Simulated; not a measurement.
Start from AlPt3 (space group I4/mcm, No. 140; a cell from a computed database, its experimental status unchecked).

```
CELL_PARAMETERS angstrom
     -2.72756     2.72756     3.91408
      2.72756    -2.72756     3.91408
      2.72756     2.72756    -3.91408
ATOMIC_POSITIONS crystal
  Al 0.75000 0.25000 0.50000
  Al 0.25000 0.75000 0.50000
  Pt 0.75000 0.75000 0.00000
  Pt 0.25000 0.25000 0.00000
  Pt 0.21716 0.71716 0.93432
  Pt 0.78284 0.28284 0.06568
  Pt 0.71716 0.78284 0.50000
  Pt 0.28284 0.21716 0.50000
```

Level of theory: PBEsol (PAW, no SOC).

Before the change:

```
Property                    Value
---------------  ----------------
Volume per atom          14.56 Å³
Space group      I4/mcm (No. 140)
```

Perturbation: Ni takes the place of Pt on all its sites; the structure is relaxed again.

Tabulated Pauling electronegativity and covalent radius: Pt 2.28, 1.36 Å; Ni 1.91, 1.24 Å.

Q: Estimate the effect on the volume per atom.

A: The volume per atom falls by 3.66 Å³ (14.56 Å³ → 10.90 Å³).

Q: What happens to the space group?

A: The space group changes from I4/mcm (No. 140) to Pm-3m (No. 221).

The magnetic state is the one reached from the starting moments; the real material's order can differ, and small cells can't hold many antiferromagnetic ones. Stability against distortions was not tested. Starting moments died away, wholly or in part, for Pt → Ni; another magnetic solution may exist. Spin-polarised in the final run: AlNi3; the other runs are not.
